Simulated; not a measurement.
Step 2 of the relaxation of Si vacancy in Mo3Si (Pm-3n), charge 0: positions (Å) and forces (eV/Å). All values below come from PBE, PAW (plane waves to 420 eV). 4×4×4 shifted k-points, no spin polarisation. The relaxation began from host sites. No random moves were made, so the site's symmetry is held.

```
63
Lattice="9.8122 0.0000 0.0000 0.0000 9.8122 0.0000 0.0000 0.0000 9.8122" Properties=species:S:1:pos:R:3:forces:R:3 pbc="T T T"
Si     2.4484     2.4484     2.4484    0.0288    0.0288    0.0288
Mo     0.0000     2.3903     1.2144    0.0000    0.4178    0.0685
Mo     0.0000     2.4412     3.6702    0.0000    0.0400    0.0300
Mo     1.2144     0.0000     2.3903    0.0685    0.0000    0.4178
Mo     2.3903     1.2144     0.0000    0.4178    0.0685    0.0000
Mo     2.4412     3.6702     0.0000    0.0400    0.0300    0.0000
Mo     3.6702     0.0000     2.4412    0.0300    0.0000    0.0400
Si     0.0000     0.0000     4.9061    0.0000    0.0000    0.0000
Si     2.4484     2.4484     7.3638    0.0288    0.0288   -0.0288
Mo     0.0000     2.4412     6.1419    0.0000    0.0400   -0.0300
Mo     0.0000     2.3903     8.5977    0.0000    0.4178   -0.0685
Mo     1.2144     0.0000     7.4219    0.0685    0.0000   -0.4178
Mo     2.4536     1.2274     4.9061   -0.0268   -0.0651    0.0000
Mo     2.4513     3.6787     4.9061   -0.0039    0.0158    0.0000
Mo     3.6702     0.0000     7.3709    0.0300    0.0000   -0.0400
Si     0.0000     4.9061     0.0000    0.0000    0.0000    0.0000
Si     2.4484     7.3638     2.4484    0.0288   -0.0288    0.0288
Mo     0.0000     7.4219     1.2144    0.0000   -0.4178    0.0685
Mo     0.0000     7.3709     3.6702    0.0000   -0.0400    0.0300
Mo     1.2274     4.9061     2.4536   -0.0651    0.0000   -0.0268
Mo     2.4412     6.1419     0.0000    0.0400   -0.0300    0.0000
Mo     2.3903     8.5977     0.0000    0.4178   -0.0685    0.0000
Mo     3.6787     4.9061     2.4513    0.0158    0.0000   -0.0039
Si     0.0000     4.9061     4.9061    0.0000    0.0000    0.0000
Si     2.4484     7.3638     7.3638    0.0288   -0.0288   -0.0288
Mo     0.0000     7.3709     6.1419    0.0000   -0.0400   -0.0300
Mo     0.0000     7.4219     8.5977    0.0000   -0.4178   -0.0685
Mo     1.2274     4.9061     7.3586   -0.0651    0.0000    0.0268
Mo     2.4513     6.1334     4.9061   -0.0039   -0.0158    0.0000
Mo     2.4536     8.5848     4.9061   -0.0268    0.0651    0.0000
Mo     3.6787     4.9061     7.3608    0.0158    0.0000    0.0039
Si     4.9061     0.0000     0.0000    0.0000    0.0000    0.0000
Si     7.3638     2.4484     2.4484   -0.0288    0.0288    0.0288
Mo     4.9061     2.4536     1.2274    0.0000   -0.0268   -0.0651
Mo     4.9061     2.4513     3.6787    0.0000   -0.0039    0.0158
Mo     6.1419     0.0000     2.4412   -0.0300    0.0000    0.0400
Mo     7.4219     1.2144     0.0000   -0.4178    0.0685    0.0000
Mo     7.3709     3.6702     0.0000   -0.0400    0.0300    0.0000
Mo     8.5977     0.0000     2.3903   -0.0685    0.0000    0.4178
Si     4.9061     0.0000     4.9061    0.0000    0.0000    0.0000
Si     7.3638     2.4484     7.3638   -0.0288    0.0288   -0.0288
Mo     4.9061     2.4513     6.1334    0.0000   -0.0039   -0.0158
Mo     4.9061     2.4536     8.5848    0.0000   -0.0268    0.0651
Mo     6.1419     0.0000     7.3709   -0.0300    0.0000   -0.0400
Mo     7.3586     1.2274     4.9061    0.0268   -0.0651    0.0000
Mo     7.3608     3.6787     4.9061    0.0039    0.0158    0.0000
Mo     8.5977     0.0000     7.4219   -0.0685    0.0000   -0.4178
Si     4.9061     4.9061     0.0000    0.0000    0.0000    0.0000
Si     7.3638     7.3638     2.4484   -0.0288   -0.0288    0.0288
Mo     4.9061     7.3586     1.2274    0.0000    0.0268   -0.0651
Mo     4.9061     7.3608     3.6787    0.0000    0.0039    0.0158
Mo     6.1334     4.9061     2.4513   -0.0158    0.0000   -0.0039
Mo     7.3709     6.1419     0.0000   -0.0400   -0.0300    0.0000
Mo     7.4219     8.5977     0.0000   -0.4178   -0.0685    0.0000
Mo     8.5848     4.9061     2.4536    0.0651    0.0000   -0.0268
Si     4.9061     4.9061     4.9061    0.0000    0.0000    0.0000
Si     7.3638     7.3638     7.3638   -0.0288   -0.0288   -0.0288
Mo     4.9061     7.3608     6.1334    0.0000    0.0039   -0.0158
Mo     4.9061     7.3586     8.5848    0.0000    0.0268    0.0651
Mo     6.1334     4.9061     7.3608   -0.0158    0.0000    0.0039
Mo     7.3608     6.1334     4.9061    0.0039   -0.0158    0.0000
Mo     7.3586     8.5848     4.9061    0.0268    0.0651    0.0000
Mo     8.5848     4.9061     7.3586    0.0651    0.0000    0.0268
```

The cell's energy here lies 0.098 eV above the relaxed end, reached after 4 steps.
